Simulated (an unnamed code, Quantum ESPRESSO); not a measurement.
An unnamed-code input for a self-consistent single point of RuF6 (Im-3m, 7 atoms in the cell) (DFT, LDA (PW92), plane waves, PAW files made with PBE):

Unnamed-code input:
```yaml
crystal:
  lattice:
    - [-3.198455, 3.198455, 3.198455]
    - [3.198455, -3.198455, 3.198455]
    - [3.198455, 3.198455, -3.198455]
  atoms:
    - { symbol: Ru, position: [0.000000, 0.000000, 0.000000], spin: 2.0 }
    - { symbol: F, position: [0.000000, 0.291550, 0.291550] }
    - { symbol: F, position: [0.000000, 0.708450, 0.708450] }
    - { symbol: F, position: [0.291550, 0.000000, 0.291550] }
    - { symbol: F, position: [0.708450, 0.000000, 0.708450] }
    - { symbol: F, position: [0.291550, 0.291550, 0.000000] }
    - { symbol: F, position: [0.708450, 0.708450, 0.000000] }
kpoints:
  mp_grid:
    grid: [5, 5, 5]
hamiltonian:
  xc: lda
  pseudopotentials:
    paw: { folder: ./paw }
    kind: paw
magnetization:
  spin_polarized: true
scf:
  occupations:
    method: fermi_dirac
    width: 0.05
output:
  forces: true
  eigenvalues: true
  stress: true
```

Task: Translate this input to Quantum ESPRESSO.

Result: One input that does it (others would too):

```fortran
&control
 calculation = 'scf',
 prefix = 'run',
 outdir = './out',
 pseudo_dir = './',
 tprnfor = .true.,
 tstress = .true.,
/
&system
 ibrav = 0,
 nat = 7,
 ntyp = 2,
 ecutwfc = 90,
 occupations = 'smearing',
 smearing = 'fermi-dirac',
 degauss = 0.0036749,
 nspin = 2,
 starting_magnetization(1) = 0.125,
/
&electrons
 conv_thr = 1.0d-10,
 mixing_beta = 0.3,
/
ATOMIC_SPECIES
Ru   101.0700  Ru.upf
F     18.9984  F.upf
CELL_PARAMETERS angstrom
  -3.1984550000     3.1984550000     3.1984550000
   3.1984550000    -3.1984550000     3.1984550000
   3.1984550000     3.1984550000    -3.1984550000
ATOMIC_POSITIONS crystal
Ru    0.0000000000    0.0000000000    0.0000000000
F     0.0000000000    0.2915500000    0.2915500000
F     0.0000000000    0.7084500000    0.7084500000
F     0.2915500000    0.0000000000    0.2915500000
F     0.7084500000    0.0000000000    0.7084500000
F     0.2915500000    0.2915500000    0.0000000000
F     0.7084500000    0.7084500000    0.0000000000
K_POINTS automatic
5 5 5  0 0 0
```

Basis, cutoffs, solver keys and any potentials are the target program's own. This input uses DFT, LDA (PW92), plane waves, PseudoDojo standard norm-conserving (LDA) pseudopotentials. LDA parametrisations can differ slightly between programs.

The starting cell comes from a database of computed structures (which also holds hypothetical and non-ambient phases and stackings), without a prior relaxation at this level. Its lattice was rescaled by a random factor within 2.5 % of one.
